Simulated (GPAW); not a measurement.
Worked example: self-consistent single point of SrInAu₅ (I-4m2, 7 atoms in the cell) in GPAW.

Level of theory: LDA (Perdew-Wang 92), GPAW PAW datasets LDA (gpaw-data 1.0.1) (plane waves; GPAW).

```xyz
7
Lattice="-3.6397 3.6397 2.7484 3.6397 -3.6397 2.7484 3.6397 3.6397 -2.7484" Properties=species:S:1:pos:R:3 pbc="T T T"
Sr     0.0000     0.0000     0.0000
In     3.6397     0.0000     1.3742
Au     1.4093     1.4093     2.7484
Au     1.4093    -1.4093     2.7484
Au     2.2304     2.2304     0.0000
Au    -1.4093     1.4093     2.7484
Au     0.0000     3.6397     1.3742
```

Reference input (self-consistent single point, DFT LDA (Perdew-Wang 92), plane waves, GPAW PAW datasets LDA (gpaw-data 1.0.1)): mode = pw; ecut = 550 eV; xc = LDA; kpts = 8 8 8; mesh shift (steps) = 0 0 0; occupations.name = fermi-dirac; occupations.width = 0.136 eV; nbands = -15; symmetry.symmorphic = false; symmetry.tolerance = 0.0005; maxiter = 100. This run's input differs from it in these lines:

```diff
@@ -19,3 +19,3 @@
             xc='LDA',
-            kpts={'size': (8, 8, 8), 'gamma': True},
+            kpts={'size': (6, 6, 6), 'gamma': True},
             occupations={'name': 'fermi-dirac', 'width': 0.136},
```

Output (repeated stretches shortened):

```
     iter     time        total  log10-change:
                         energy   eigst   dens
iter:   1 --:--:--   -33.227293
iter:   2 --:--:--   -32.674513   -1.31  -1.29
iter:   3 --:--:--   -30.851921   -0.92  -1.32
iter:   4 --:--:--   -30.735670   -3.01  -1.87
iter:   5 --:--:--   -30.526912   -1.84  -1.90
iter:   6 --:--:--   -30.512399   -2.40  -2.05
iter:   7 --:--:--   -30.517973c  -3.11  -2.30
iter:   8 --:--:--   -30.468658   -3.01  -2.27
iter:   9 --:--:--   -30.462946   -3.73  -2.76
iter:  10 --:--:--   -30.462247c  -4.40  -3.02
iter:  11 --:--:--   -30.462238c  -5.83  -3.32
iter:  12 --:--:--   -30.462178c  -5.78  -3.35
iter:  13 --:--:--   -30.461925c  -4.92  -3.46
iter:  14 --:--:--   -30.462010c  -5.52  -3.47
   [... 2 lines left out ...]
iter:  17 --:--:--   -30.462018c  -6.40  -3.64
iter:  18 --:--:--   -30.461972c  -5.48  -3.68
iter:  19 --:--:--   -30.461970c  -7.13  -3.86
iter:  20 --:--:--   -30.461961c  -6.02  -3.91
iter:  21 --:--:--   -30.461953c  -6.91  -4.24c
iter:  22 --:--:--   -30.461955c  -7.43c -4.32c
Converged after 22 iterations.

Dipole moment: (0.565343, -0.565343, -0.000000) |e|*Ang

Energy contributions relative to reference atoms: (reference = -2827798.890162)

Kinetic:        -51.490819
Potential:      +44.204937
External:        +0.000000
XC:             -23.666458
Entropy (-ST):   -0.128659
Local:           +0.554714
SIC:             +0.000000
--------------------------
Free energy:    -30.526285
Extrapolated:   -30.461955

Showing only first 2 kpts
 Kpt  Band  Eigenvalues  Occupancy
  0    37      6.87348    1.99970
  0    38      7.70496    1.87247
  0    39      7.78447    1.78220
  0    40      8.37122    0.19731

  1    37      7.12914    1.99803
  1    38      7.71161    1.86651
  1    39      8.18539    0.60061
  1    40      8.54307    0.06001

Fermi level: 8.07035

No gap
   [... lines left out ...]
  1 In    0.00000    0.00000    0.00000
  2 Au    0.00570    0.00570    0.00000
  3 Au    0.00570   -0.00570   -0.00000
  4 Au   -0.00570   -0.00570    0.00000
  5 Au   -0.00570    0.00570   -0.00000
  6 Au    0.00000    0.00000    0.00000

Stress tensor:
     0.034279     0.000000     0.000000
     0.000000     0.034279    -0.000000
     0.000000    -0.000000     0.035329
Stress (GPa, Voigt): [ 5.4921  5.4921  5.6603 -0.      0.      0.    ]
```

The run converged in 22 iterations. GPAW prints stress with tension positive. Against the reference run the free energy drops by 2.1 meV/atom, the pressure moves little (-5.54 to -5.55 GPa) and the small forces on four of the Au atoms reverse direction (largest force 0.006 before, 0.008 eV/Å after), so their sign isn't converged with the k-mesh.

The starting cell comes from a database of computed structures (which also holds hypothetical and non-ambient phases and stackings), without a prior relaxation at this level.

Cost on one core of a shared machine: roughly 90 s.
